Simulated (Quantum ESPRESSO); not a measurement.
Input and output of a self-consistent single point for the (001) slab of AgI (cut from a parent of space group no. 186; 4 atoms in the cell) (Quantum ESPRESSO)

Computed with PBE, PSlibrary ultrasoft (PBE) pseudopotentials (plane waves; Quantum ESPRESSO).

This input was run:

```fortran
&CONTROL
 calculation = 'scf',
 prefix = 'AgI',
 outdir = './tmp',
 pseudo_dir = './',
 tprnfor = .true.,
 tefield = .true.,
 dipfield = .true.,
/
&SYSTEM
 ibrav = 0,
 nat = 4,
 ntyp = 2,
 ecutwfc = 50,
 ecutrho = 300,
 occupations = 'smearing',
 smearing = 'marzari-vanderbilt',
 degauss = 0.0036749,
 edir = 3,
 emaxpos = 0.971,
 eopreg = 0.05,
 eamp = 0.0,
/
&ELECTRONS
 conv_thr = 1.0d-10,
 mixing_beta = 0.4,
 mixing_mode = 'local-TF',
/
ATOMIC_SPECIES
Ag   107.8682  Ag.pbe-n-rrkjus_psl.1.0.0.UPF
I    126.9045  I.pbe-n-rrkjus_psl.1.0.0.UPF
ATOMIC_POSITIONS {crystal}
Ag    0.31909600    0.67107200    0.61470600
Ag    0.67788400    0.33177000    0.42763900
I     0.35922100    0.68760500    0.38669200
I     0.64379900    0.30955300    0.57095700
K_POINTS {automatic}
4 4 1  0 0 0
CELL_PARAMETERS {angstrom}
   4.65856000     0.00000000     0.00000000
  -2.32928000     4.03443100     0.00000000
   0.00000000     0.00000000    20.69820000
```

Log, with long lists cut:

```
     Presently no symmetry can be used with electric field

     file Ag.pbe-n-rrkjus_psl.1.0.0.UPF: wavefunction(s)  5S renormalized
     file I.pbe-n-rrkjus_psl.1.0.0.UPF: wavefunction(s)  5S renormalized
     G-vector sticks info
     --------------------
     sticks:   dense  smooth     PW     G-vecs:    dense   smooth      PW
     Sum        1615    1069    313               230261   125469   20845

     bravais-lattice index     =            0
     lattice parameter (alat)  =       8.8034  a.u.
     unit-cell volume          =    2625.2047 (a.u.)^3
     number of atoms/cell      =            4
     number of atomic types    =            2
     number of electrons       =        36.00
     number of Kohn-Sham states=           22
     kinetic-energy cutoff     =      50.0000  Ry
     charge density cutoff     =     300.0000  Ry
     scf convergence threshold =      1.0E-10
     mixing beta               =       0.4000
     number of iterations used =            8  local-TF  mixing
     Exchange-correlation= PBE
                           (   1   4   3   4   0   0   0)

     crystal axes: (cart. coord. in units of alat)
               a(1) = (   1.000000   0.000000   0.000000 )
               a(2) = (  -0.500000   0.866025   0.000000 )
               a(3) = (   0.000000   0.000000   4.443047 )

     reciprocal axes: (cart. coord. in units 2 pi/alat)
               b(1) = (  1.000000  0.577350 -0.000000 )
               b(2) = (  0.000000  1.154701  0.000000 )
               b(3) = (  0.000000 -0.000000  0.225071 )

     ./Ag.pbe-n-rrkjus_psl.1.0.0.UPF
     Pseudo is Ultrasoft + core correction, Zval = 11.0
     Using radial grid of 1237 points,  6 beta functions with:
     Q(r) pseudized with 0 coefficients

     ./I.pbe-n-rrkjus_psl.1.0.0.UPF
     Pseudo is Ultrasoft + core correction, Zval =  7.0
     Using radial grid of 1247 points,  6 beta functions with:
     Q(r) pseudized with 0 coefficients

     atomic species   valence    mass     pseudopotential
     Ag               11.00   107.86820     Ag( 1.00)
     I                 7.00   126.90450     I ( 1.00)

     No symmetry found

   Cartesian axes

     site n.     atom                  positions (alat units)
         1        Ag     tau(   1) = (  -0.0164400   0.5811654   2.7311675  )
         2        Ag     tau(   2) = (   0.5119990   0.2873212   1.9000201  )
         3        I      tau(   3) = (   0.0154185   0.5954834   1.7180906  )
         4        I      tau(   4) = (   0.4890225   0.2680807   2.5367887  )

     number of k points=    10  Marzari-Vanderbilt smearing, width (Ry)=  0.0037
                       cart. coord. in units 2pi/alat
        k(    1) = (   0.0000000   0.0000000   0.0000000), wk =   0.1250000
        k(    2) = (   0.0000000   0.2886752   0.0000000), wk =   0.2500000
        k(    3) = (   0.0000000  -0.5773503   0.0000000), wk =   0.1250000
   [... 7 lines left out ...]

     Dense  grid:   230261 G-vectors     FFT dimensions: (  50,  50, 216)

     Smooth grid:   125469 G-vectors     FFT dimensions: (  40,  40, 180)

     Initial potential from superposition of free atoms

     starting charge      35.9991, renormalised to      36.0000

     negative rho (up, down):  1.356E-04 0.000E+00

     Adding external electric field

     Computed dipole along edir(3) :
        Dipole                0.0004 Ry au,          0.0009 Debye
        Dipole field          0.0000 Ry au,

        Potential amp.       -0.0001 Ry
        Total length         37.1582 bohr

     Self-consistent Calculation

     iteration #  1     ecut=    50.00 Ry     beta= 0.40
     Davidson diagonalization with overlap
     ethr =  1.00E-02,  avg # of iterations =  3.5

     Threshold (ethr) on eigenvalues was too large:
     Diagonalizing with lowered threshold

     Davidson diagonalization with overlap
     ethr =  3.57E-04,  avg # of iterations =  4.3

     negative rho (up, down):  6.058E-07 0.000E+00

     Adding external electric field

     Computed dipole along edir(3) :
        Dipole                0.0252 Ry au,          0.0641 Debye
        Dipole field          0.0001 Ry au,

        Potential amp.       -0.0090 Ry
        Total length         37.1582 bohr

     total energy              =    -235.29429938 Ry
     estimated scf accuracy    <       0.11205983 Ry

     iteration #  2     ecut=    50.00 Ry     beta= 0.40
     Davidson diagonalization with overlap
     ethr =  3.11E-04,  avg # of iterations =  1.6

     Adding external electric field

     Computed dipole along edir(3) :
        Dipole                0.0859 Ry au,          0.2184 Debye
        Dipole field          0.0004 Ry au,

        Potential amp.       -0.0306 Ry
        Total length         37.1582 bohr

     total energy              =    -235.28300493 Ry
     estimated scf accuracy    <       0.06568301 Ry

     iteration #  3     ecut=    50.00 Ry     beta= 0.40
     Davidson diagonalization with overlap
     ethr =  1.82E-04,  avg # of iterations =  3.3

     Adding external electric field

     Computed dipole along edir(3) :
        Dipole                0.1974 Ry au,          0.5018 Debye
        Dipole field          0.0009 Ry au,

        Potential amp.       -0.0702 Ry
        Total length         37.1582 bohr

     total energy              =    -235.28163034 Ry
     estimated scf accuracy    <       0.02658249 Ry

   [... 14 blocks of this kind left out ...]

     iteration # 18     ecut=    50.00 Ry     beta= 0.40
     Davidson diagonalization with overlap
     ethr =  1.21E-11,  avg # of iterations =  2.0

     negative rho (up, down):  6.131E-05 0.000E+00

     Adding external electric field

     Computed dipole along edir(3) :
        Dipole                0.4700 Ry au,          1.1945 Debye
        Dipole field          0.0022 Ry au,

        Potential amp.       -0.1672 Ry
        Total length         37.1582 bohr

     total energy              =    -235.28154372 Ry
     estimated scf accuracy    <          7.8E-10 Ry

     iteration # 19     ecut=    50.00 Ry     beta= 0.40
     Davidson diagonalization with overlap
     ethr =  2.16E-12,  avg # of iterations =  2.8

     negative rho (up, down):  6.139E-05 0.000E+00

     Adding external electric field

     Computed dipole along edir(3) :
        Dipole                0.4700 Ry au,          1.1946 Debye
        Dipole field          0.0022 Ry au,

        Potential amp.       -0.1672 Ry
        Total length         37.1582 bohr

     End of self-consistent calculation

          k = 0.0000 0.0000 0.0000 ( 15605 PWs)   bands (ev):

   -14.8979 -13.3300  -6.5478  -6.3787  -6.1290  -5.4265  -5.3977  -5.2187
    -5.0992  -4.8427  -4.3791  -4.2204  -4.1913  -2.7830  -2.7500  -2.5095
    -1.3287  -1.2906  -0.6865   1.0566   1.4245   2.7286

          k = 0.0000 0.2887 0.0000 ( 15661 PWs)   bands (ev):

   -14.8082 -13.2366  -6.5519  -6.2149  -6.0305  -5.4338  -5.4101  -5.2126
    -4.9350  -4.8764  -4.4652  -4.2265  -4.1547  -3.8283  -3.2466  -2.6622
    -2.3137  -1.8249  -0.0240   1.8507   2.2486   3.0059

   [... 8 blocks of this kind left out ...]

     the Fermi energy is    -0.9297 ev

!    total energy              =    -235.28154372 Ry
     estimated scf accuracy    <          5.7E-11 Ry
     smearing contrib. (-TS)   =      -0.00000000 Ry
     internal energy E=F+TS    =    -235.28154372 Ry

     The total energy is F=E-TS. E is the sum of the following terms:
     one-electron contribution =    -765.19789306 Ry
     hartree contribution      =     399.67050097 Ry
     xc contribution           =     -76.14135872 Ry
     ewald contribution        =     206.38614971 Ry
     electric field correction =       0.00105737 Ry

     convergence has been achieved in  19 iterations

     negative rho (up, down):  6.139E-05 0.000E+00

     Forces acting on atoms (cartesian axes, Ry/au):

     atom    1 type  1   force =     0.00119132   -0.01267131   -0.01508436
     atom    2 type  1   force =     0.00131128    0.01142157   -0.00836707
     atom    3 type  2   force =    -0.00151133   -0.01217934    0.00353013
     atom    4 type  2   force =    -0.00099128    0.01342908    0.01992131

     Total force =     0.036510     Total SCF correction =     0.000006

   JOB DONE.
```

The run converged in 19 iterations.

The starting cell comes from a database of computed structures (which also holds hypothetical and non-ambient phases and stackings), without a prior relaxation at this level. The slab is cut from that crystal, and its faces are unrelaxed. Its atoms were displaced at random. Spin polarisation is off, though cut faces can carry moments; a gap of a slab can lie between surface states.

Cost on one core of a shared machine: roughly 5 min.
